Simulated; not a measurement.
# Response to strain in MgTe

Consider MgTe in the zinc blende structure (space group F-43m, No. 216; a = 6.5094 Å). Axes: x, y, z lie along the cube axes.

Strains are applied to the cell and any free atomic positions relax; under biaxial strain the out-of-plane vector relaxes too.

Computed with DFT with PBE, PAW potentials and a 420 eV plane-wave cutoff, no spin-orbit coupling.

```csv
"biaxial strain, plane normal [001], relaxed out of plane (%)",band gap (eV)
0,2.33
0.5,2.29
1,2.26
1.5,2.22
2,?
2.5,2.15
3,2.12
```

Problem. Fit E_g = E₀ + Dε (ε in %) to the rows shown and predict the withheld row.

Solution. Least squares on the printed values gives E₀ = 2.33 eV, D = -70.2 meV per % of strain (largest residual 0.00 eV); this predicts 2.19 eV, and the run gives 2.19 eV, in agreement.

With Te present, leaving out spin-orbit coupling can change the band edges. Stability against distortions was not tested.
